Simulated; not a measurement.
**TiC: alloy series**

The reference is TiC in the rock salt structure (space group Fm-3m, No. 225; a = 4.333 Å).

The other end (x = 1) is TiGe in the rock salt structure (space group Fm-3m, No. 225; a hypothetical phase, not in the database extracts checked): 17.51 Å³/atom, gap zero; this end may not be an ambient phase.

Ge replaces a fraction x of C; each row is one arrangement (x, atoms in the cell, starting space group or random), fully relaxed.

Calculations: PBE (plane waves to 420 eV, PAW, without spin-orbit coupling).

Candidates:
(a) x(Ge) = 0.75, 8 atoms, C2/m
(b) x(Ge) = 0.333, 6 atoms, P-3m1
(c) x(Ge) = 0.5, 4 atoms, R-3m

Notes on the quantities. deviation of the volume from the linear: Vegard-type) interpolation.

Problem. Order them by deviation of the volume from the linear, lowest first.

Solution. (a) x(Ge) = 0.75, 8 atoms, C2/m (-4.9 %), (c) x(Ge) = 0.5, 4 atoms, R-3m (-1.8 %), (b) x(Ge) = 0.333, 6 atoms, P-3m1 (-1.1 %)

These are small ordered cells, not random alloys; other orderings at the same x differ. Stability against distortions was not tested. All final runs are without spin polarisation. Under x(Ge) = 0.75, 8 atoms, C2/m, x(Ge) = 0.333, 6 atoms, P-3m1 and x(Ge) = 0.5, 4 atoms, R-3m the cell changed shape so far that it is another structure.

The program is an electronic-structure code.
